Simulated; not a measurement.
Output of an unnamed-code run (abridged):

```
WARN the atoms were moved onto the symmetric positions of the space group found under crystal.symmetry.tolerance 1.0e-5 (fractional …
WARN dft: RAYON_NUM_THREADS=1 ignored (pool sized by the plan → 1); use --threads N
Pseudopotentials: kind: paw
Pseudopotential: Sr, paw, valence charge 10
Pseudopotential: As, paw, valence charge 15
Pseudopotential: Pt, paw, valence charge 18
Crystal: 6 atoms, lattice volume = 145.071 Å³
Basis set: ecut = 420 eV, 2797 PW (Γ)
Bands: 52, of which v1, the nominal top of the filled ones, is band 43 counted from 1 (42 counted from 0)
Symmetry: 24 space group operations
Space group: P63/mmc (ITA 194), of the structure as read, at distance tolerance 5.3e-5 Å
k-points: 16 of 147
PAW frozen core: Sr, regenerated for the run's functional, and the local potential with it
PAW frozen core: As, regenerated for the run's functional, and the local potential with it
PAW frozen core: Pt, regenerated for the run's functional, and the local potential with it
Initial density: superposition of atomic densities (chi_scale 0.1, normalization cell, long waves kept (reshape's long-wave potential 0.00 eV rms))
Initial wavefunctions: pseudopotential atomic-orbital guess
Eigensolver: davidson
Functional: x = slater, c = lda
SCF iter   1: F=—  HF=-40943.584891 eV  |F-HF|=—  |Δ(HF+E_count)|=         —  Δρ=1.44e-1  dr2=6.01e1  ethr=3.10e-3  ⟨swp⟩=11.3  Hψ=4196  notcnv=0  defer=1
all-band conjugate gradients solve this SCF's bands
preconditioner: auto → Kerker (q_TF=auto, 2.501 Å⁻¹)
SCF iter   2: F=—  HF=-40936.649916 eV  |F-HF|=—  |Δ(HF+E_count)|=    6.93e0  Δρ=5.85e-2  dr2=1.07e1  ethr=3.10e-3  ⟨swp⟩=3.7  Hψ=1890  notcnv=0  defer=3
SCF iter   3: F=—  HF=-40934.896517 eV  |F-HF|=—  |Δ(HF+E_count)|=    1.75e0  Δρ=1.47e-2  dr2=8.95e-1  ethr=3.10e-3  ⟨swp⟩=4.1  Hψ=1468  notcnv=0  defer=6
SCF iter   4: F=—  HF=-40934.666938 eV  |F-HF|=—  |Δ(HF+E_count)|=   2.30e-1  Δρ=3.85e-3  dr2=2.17e-2  ethr=1.04e-3  ⟨swp⟩=3.6  Hψ=1430  notcnv=0  defer=16
SCF iter   5: F=—  HF=-40934.661992 eV  |F-HF|=—  |Δ(HF+E_count)|=   4.95e-3  Δρ=1.36e-3  dr2=4.69e-3  ethr=2.53e-5  ⟨swp⟩=2.0  Hψ=1448  notcnv=0  defer=16
SCF iter   6: F=—  HF=-40934.657502 eV  |F-HF|=—  |Δ(HF+E_count)|=   4.49e-3  Δρ=7.37e-4  dr2=2.06e-3  ethr=5.46e-6  ⟨swp⟩=2.0  Hψ=1371  notcnv=0  defer=16
SCF iter   7: F=—  HF=-40934.656969 eV  |F-HF|=—  |Δ(HF+E_count)|=   5.33e-4  Δρ=1.63e-4  dr2=3.67e-5  ethr=2.40e-6  ⟨swp⟩=2.0  Hψ=1108  notcnv=0  defer=16
SCF iter   8: F=—  HF=-40934.656969 eV  |F-HF|=—  |Δ(HF+E_count)|=   1.56e-7  Δρ=3.72e-5  dr2=3.27e-6  ethr=4.27e-8  ⟨swp⟩=2.0  Hψ=1226  notcnv=0  defer=16
SCF iter   9: F=—  HF=-40934.656969 eV  |F-HF|=—  |Δ(HF+E_count)|=   1.82e-7  Δρ=1.31e-5  dr2=6.67e-7  ethr=3.80e-9  ⟨swp⟩=2.5  Hψ=1283  notcnv=0  defer=16
SCF iter  10: F=—  HF=-40934.656968 eV  |F-HF|=—  |Δ(HF+E_count)|=   1.34e-7  Δρ=5.05e-6  dr2=1.03e-7  ethr=7.75e-10  ⟨swp⟩=2.6  Hψ=1131  notcnv=0  defer=16
SCF iter  11: F=-40934.656968 eV  HF=-40934.656968 eV  |F-HF|=2.31e-9  |Δ(HF+E_count)|=   2.78e-8  Δρ=1.35e-6  dr2=3.89e-9  ethr=1.16e-10  ⟨swp⟩=12.9  Hψ=3704  notcnv=0
SCF 1 converged in 11 iterations: F = -40934.656968 eV  dr2 = 3.89e-9
SCF converged after 11 iterations
Free energy (F): -40934.656968 eV
Harris-Foulkes:  -40934.656968 eV  (|F-HF|=2.31e-9)
Internal energy: -40934.528961 eV  (E = F + TS)
E sigma→0 (E₀):  -40934.592965 eV
Entropy (-TS):   -0.128008 eV (-21.335 meV/atom)
Fermi energy:    11.097801 eV
--- Per-component energies (eV) ---
  E_band       = -1249.524712
  E_kinetic    = 1860.102739
  E_local      = -10698.308798  (includes V_loc(G=0)·N_el)
  E_nonlocal   = 118.846946
  E_hartree    = 4726.462738
  E_xc         = -950.506890
  E_vxc        = -1002.553400  (∫ρ·V_xc dr)
  E_paw        = -27467.027725  (= ΣΔE_a)
  E_vpaw       = -980.544381  (= ΣTr[D̂ρ^β])
  E_aug_tail   = 0.002074  (compensation charges beyond the density's cutoff)
  E_ewald      = -8529.766589
  E_core_change = 5.666544  (= ΣΔE_core)
  E_smearing   = -0.128008  (= −TS)
  E_closure    = -0.000000  (closes the sum)
  Σ components = -40934.656968   (vs F -40934.656968, Δ=0.00e0)
--- Forces (eV/Å), atoms counted from 1 ---
  atom   1  Sr     0.00000000     0.00000000     0.00000000
   [... zero for the other atoms too ...]
  max |Σ_I F_I| component: 2.31e-17 eV/Å
--- Stress (GPa, compression-positive) ---
       -5.944910      -0.000000      -0.000000
        0.000000      -5.944910      -0.000000
       -0.000000      -0.000000      -4.524563
  P = ⅓ Tr σ = -5.4715 GPa (-54.715 kbar)
  The stress holds the Pulay correction. Without it, at fixed plane waves, as pw.x and ABINIT print it: P = -5.4963 GPa
--- Band table (eV; the first three rows and the last of 16) ---
  k-point 0: bands = ["-87.1022", "-87.1022", "-41.2651", "-41.2651", "-41.2651", "-41.2651", "-40.9734", "-40.9734", "-24.4125", "-24.4125", "-24.4125", "-24.4125", "-24.3765", "-24.3765", "-24.3765", "-24.3765", "-24.3723", "-24.3722", "-23.7769", [...]
  k-point 1: bands = ["-87.1022", "-87.1022", "-41.2651", "-41.2651", "-41.2651", "-41.2651", "-40.9734", "-40.9734", "-24.4125", "-24.4125", "-24.4125", "-24.4125", "-24.3765", "-24.3765", "-24.3765", "-24.3765", "-24.3723", "-24.3722", "-23.7761", [...]
  k-point 2: bands = ["-87.1022", "-87.1022", "-41.2654", "-41.2654", "-41.2652", "-41.2652", "-40.9734", "-40.9733", "-24.4133", "-24.4132", "-24.4128", "-24.4128", "-24.3766", "-24.3765", "-24.3765", "-24.3765", "-24.3720", "-24.3719", "-23.7749", [...]
  k-point 15: bands = ["-87.1022", "-87.1022", "-41.2664", "-41.2664", "-41.2657", "-41.2657", "-40.9733", "-40.9733", "-24.4158", "-24.4157", "-24.4150", "-24.4149", "-24.3774", "-24.3769", "-24.3763", "-24.3763", "-24.3706", "-24.3706", [...]
```

The structure:

```xyz
6
Lattice="4.2852 0.0000 0.0000 -2.1426 3.7111 0.0000 0.0000 0.0000 9.1224" Properties=species:S:1:pos:R:3 pbc="T T T"
Sr     0.0000     0.0000     4.5612
Sr     0.0000     0.0000     0.0000
As     0.0000     2.4741     6.8418
As     2.1426     1.2370     2.2806
Pt     0.0000     2.4741     2.2806
Pt     2.1426     1.2370     6.8418
```

Problem. Write an input that gives this output.

Solution. Other spellings and defaults could give the same log, and not every line can be read from it. The input that was run (DFT, LDA (PW92), plane waves, PAW files made with PBE):

Unnamed-code input:
```yaml
crystal:
  lattice:
    - [4.285184, 0.000000, 0.000000]
    - [-2.142592, 3.711078, 0.000000]
    - [0.000000, 0.000000, 9.122413]
  atoms:
    - { symbol: Sr, position: [0.000000, 0.000000, 0.500000] }
    - { symbol: Sr, position: [0.000000, 0.000000, 0.000000] }
    - { symbol: As, position: [0.333333, 0.666667, 0.750000] }
    - { symbol: As, position: [0.666667, 0.333333, 0.250000] }
    - { symbol: Pt, position: [0.333333, 0.666667, 0.250000] }
    - { symbol: Pt, position: [0.666667, 0.333333, 0.750000] }
basis:
  ecutwfc: 420.0
kpoints:
  mp_grid: { grid: [7, 7, 3] }
hamiltonian:
  xc: lda
  pseudopotentials: { paw: { folder: ./paw }, kind: paw }
scf:
  occupations: { method: fermi_dirac, width: 0.1 }
output:
  forces: true
  eigenvalues: true
  stress: true
```

The starting cell comes from a database of computed structures (which also holds hypothetical and non-ambient phases and stackings), without a prior relaxation at this level. Its lattice was rescaled by a random factor within 2.5 % of one. Spin-orbit coupling is off. Spin polarisation is off. With a pressure of about -5 GPa the cell is away from its equilibrium volume at this level. The unnamed code's pressure includes its estimate of the finite-basis (Pulay) stress.

The unnamed code is a first-principles code.
